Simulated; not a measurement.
The band gap in a series of structures.

Cell A: InP (wurtzite, P6₃mc), 4 atoms in the cell; this is a structure built by hand that this text hasn't matched to a measured one, k-point mesh 12×12×6 on the run's own vectors.
```yaml
crystal:
  lattice:
    - [4.20655, 0.00000, 0.00000]
    - [-2.10328, 3.64298, 0.00000]
    - [0.00000, 0.00000, 6.90369]
  atoms:
    - { symbol: In, position: [0.33333, 0.66667, 0.00014] }
    - { symbol: P, position: [0.33333, 0.66667, 0.37486] }
    - { symbol: In, position: [0.66667, 0.33333, 0.50014] }
    - { symbol: P, position: [0.66667, 0.33333, 0.87486] }
```

Cell B: GaAs (wurtzite, P6₃mc), 4 atoms in the cell; this is a structure built by hand that this text hasn't matched to a measured one, k-point mesh 12×12×6 on the run's own vectors.
```xyz
4
Lattice="4.0499 0.0000 0.0000 -2.0250 3.5073 0.0000 0.0000 0.0000 6.6747" Properties=species:S:1:pos:R:3 pbc="T T T"
Ga     0.0000     2.3382     0.0030
As     0.0000     2.3382     2.5000
Ga     2.0250     1.1691     3.3403
As     2.0250     1.1691     5.8373
```

Computed with an electronic-structure code (plane waves, PAW), the program's default PAW set, cutoff 500 eV. The structures are at rest with PBE; other levels are single points on them. Neutral cells; Fermi-Dirac smearing of at most 0.05 eV in the solids, energies taken to zero width. The lattices are those relaxed with PBE, so at other levels the solids can be strained. The runs are scalar-relativistic, without spin-orbit coupling. A dispersion term ran beside these levels; it doesn't touch the electrons. Gaps are highest filled to lowest empty Kohn-Sham level on the run's k-point mesh, states of defects and surfaces included; edges off the mesh make the true gap smaller, and under 0.08 eV counts as none; a gap is called direct where the least direct separation is within 0.02 eV of it.

Question: What does r2SCAN give for the band gap of each cell (eV)?

Answer: 
```json
[
 {"cell": "A", "r2SCAN": "0.94 (direct)"},
 {"cell": "B", "r2SCAN": "0.64 (direct)"}
]
```

With r2SCAN the value of A exceeds that of B by 0.3 eV.

The program is a first-principles code.
